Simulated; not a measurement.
Input and output of a self-consistent single point for Zr (P-3m1, 2 atoms in the cell) (unnamed code).

Method: PBE, PAW files (plane waves; the unnamed code).

The change in words: lattice scaled by 0.98; basis.ecutwfc: 420 eV → 170 eV. Reference geometry:
```xyz
2
Lattice="1.6231 -2.8112 0.0000 1.6231 2.8112 0.0000 0.0000 0.0000 5.1757" Properties=species:S:1:pos:R:3 pbc="T T T"
Zr     1.6231     0.9371     1.3439
Zr     1.6231    -0.9371     3.8818
```

Reference input (self-consistent single point, DFT, PBE, plane waves, PAW files): basis.ecutwfc = 420 eV; kpoints.mp_grid.grid = 12 12 7; hamiltonian.xc = pbe; hamiltonian.pseudopotentials = {kind: paw} (the program's default PAW files); scf.occupations.method = gaussian; scf.occupations.width = 0.1 eV. This run's input differs from it in these lines:

Unnamed-code input:
```diff
@@ -2,5 +2,5 @@
   lattice:
-    - [1.623075, -2.811248, 0.000000]
-    - [1.623075, 2.811248, 0.000000]
-    - [0.000000, 0.000000, 5.175750]
+    - [1.590614, -2.755023, 0.000000]
+    - [1.590614, 2.755023, 0.000000]
+    - [0.000000, 0.000000, 5.072235]
   atoms:
@@ -9,3 +9,3 @@
 basis:
-  ecutwfc: 420.0
+  ecutwfc: 170.0
 kpoints:
```

Output (repeated stretches shortened):

```
SCF iter   1: F=—  HF=-8362.929460 eV  |F-HF|=—  |Δ(HF+E_count)|=         —  Δρ=6.51e-2  dr2=1.64e0  ethr=3.10e-3  ⟨swp⟩=4.3  Hψ=7942  notcnv=0
all-band conjugate gradients solve this SCF's bands
preconditioner: auto → none
SCF iter   2: F=—  HF=-8362.377649 eV  |F-HF|=—  |Δ(HF+E_count)|=   5.52e-1  Δρ=3.56e-2  dr2=5.30e-1  ethr=3.10e-3  ⟨swp⟩=3.0  Hψ=4417  notcnv=0  defer=7
SCF iter   3: F=—  HF=-8362.142509 eV  |F-HF|=—  |Δ(HF+E_count)|=   2.35e-1  Δρ=1.88e-3  dr2=2.20e-3  ethr=2.21e-3  ⟨swp⟩=2.0  Hψ=3542  notcnv=0  defer=7
SCF iter   4: F=—  HF=-8362.144617 eV  |F-HF|=—  |Δ(HF+E_count)|=   2.11e-3  Δρ=2.13e-3  dr2=1.09e-2  ethr=9.16e-6  ⟨swp⟩=2.0  Hψ=2942  notcnv=0  defer=7
SCF iter   5: F=—  HF=-8362.142213 eV  |F-HF|=—  |Δ(HF+E_count)|=   2.40e-3  Δρ=1.27e-4  dr2=3.98e-6  ethr=9.16e-6  ⟨swp⟩=2.0  Hψ=2743  notcnv=0  defer=7
SCF iter   6: F=—  HF=-8362.142133 eV  |F-HF|=—  |Δ(HF+E_count)|=   8.06e-5  Δρ=1.64e-5  dr2=6.04e-8  ethr=4.17e-10  ⟨swp⟩=3.4  Hψ=8423  notcnv=0
SCF iter   7: F=-8362.142133 eV  HF=-8362.142133 eV  |F-HF|=9.39e-10  |Δ(HF+E_count)|=   1.25e-8  Δρ=2.21e-6  dr2=1.85e-9  ethr=2.52e-10  ⟨swp⟩=2.0  Hψ=5349  notcnv=0
SCF 1 converged in 7 iterations: F = -8362.142133 eV  dr2 = 1.85e-9
Free energy (F): -8362.142133 eV
Internal energy: -8362.132381 eV  (E = F + TS)
E sigma→0 (E₀):  -8362.137257 eV
Entropy (-TS):   -0.009752 eV (-4.876 meV/atom)
Fermi energy:    14.980176 eV
--- Forces (eV/Å), atoms counted from 1 ---
  atom   1  Zr     0.00000000    -0.00000000    -0.27231074
  atom   2  Zr     0.00000000     0.00000000     0.27231074
--- Stress (GPa, compression-positive) ---
       11.493865      -0.000000       0.000000
       -0.000000      11.493865      -0.000000
        0.000000       0.000000      12.153279
  P = ⅓ Tr σ = 11.7137 GPa (117.137 kbar)
  The stress holds the Pulay correction. Without it, at fixed plane waves, as pw.x and ABINIT print it: P = -75.6785 GPa
```

The run converged in 7 iterations. Against the reference run the free energy rises by 2.79 eV/atom, the pressure goes from -0.73 to 11.71 GPa and the largest force goes from 0.174 to 0.272 eV/Å.

The starting cell has typed, rounded lattice constants, without a prior relaxation at this level. Its lattice was rescaled by up to half a per cent. One atom was moved a little off its site on purpose. For this run, on top of that: lattice scaled by 0.98. The unnamed code's pressure includes its estimate of the finite-basis (Pulay) stress. Without the estimate this run gives -75.68 GPa. The cutoff lies below the one recommended for these files and is far too low: nearly all of the rise in free energy is basis-set error, not the cost of the compression, and the pressure and forces aren't converged either.
